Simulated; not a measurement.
An input (PBE, PAW, 420 eV (no SOC)):

Input:
```yaml
crystal:
  lattice:
    - [4.9380709824, 0, 0]
    - [0, 4.9380709824, 0]
    - [0, 0, 3.5198111172]
  atoms:
    - { symbol: Zr, position: [0.5, 0, 0] }
    - { symbol: Nb, position: [0.5, 0.5, 0.5] }
    - { symbol: Zr, position: [0, 0, 0.5] }
    - { symbol: Zr, position: [0, 0.5, 0] }
basis: { ecutwfc: 420, ecutrho_ratio: 4, xc_grid: 2, fft_grid_basis: typed }
kpoints: { mp_grid: { grid: [10, 10, 13] } }
hamiltonian:
  xc: pbe
  dispersion: none
  pseudopotentials: { kind: paw }
scf: { occupations: { method: fermi_dirac, width: 0.05 }, convergence: { dr2_threshold: 0.0000000004 } }
output: { forces: true, stress: true }
checkpoint: { write: state.ck, write_every: 1000 }
```

**Question.** Which set-up lines will the program print for symmetry, k-points, plane waves at Γ and bands?

**Answer.** Space group P4/mmm (ITA 123) with 16 operations, k-points 147 of 1300, 1687 plane waves at Γ, 30 bands.

Each x is one ordered arrangement in a small cell, which overstates ordering effects compared with a random alloy. Relaxations keep the symmetry of their start, so a distortion to a lower symmetry or another phase is not found. No spin polarisation for Zr3Nb.
